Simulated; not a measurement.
```
YN
1.0
    0.00000     2.45292     2.44065
    2.45292     0.00000     2.44065
    2.45292     2.45292     0.00000
Y N
1 1
Direct
  0.00000   0.00000   0.00000
  0.50000   0.50000   0.50000
```

No spin polarisation.

Level of theory: PBE/PAW, scalar-relativistic without spin-orbit coupling. k-mesh 12×12×12 (Γ-centred); smearing 0.05 eV (Fermi–Dirac).

Question: Predict the pressure, electron mass, valence-band top at Γ and gap character.

Answer: Pressure (mean of the normal stresses, compression positive): 8.2 kbar
Electron mass: 1.3 mₑ along k, 0.11 mₑ across (at X)
Valence-band top at Γ (three highest levels, from the VBM): 0.00, -0.02, -0.02 eV
Gap character: indirect, Γ → M

The cells carry an imposed strain or load. Masses are band curvatures over ±0.01 Å⁻¹ around the edge. Along k means along the line from Γ to the band edge. Whether these cells are dynamically stable was not tested. The cell was made from YN in the rock salt structure (space group Fm-3m, No. 225) by this change: uniaxial strain ε_zz = −0.50 %. The zero or small gap of YN can change with the level of theory.
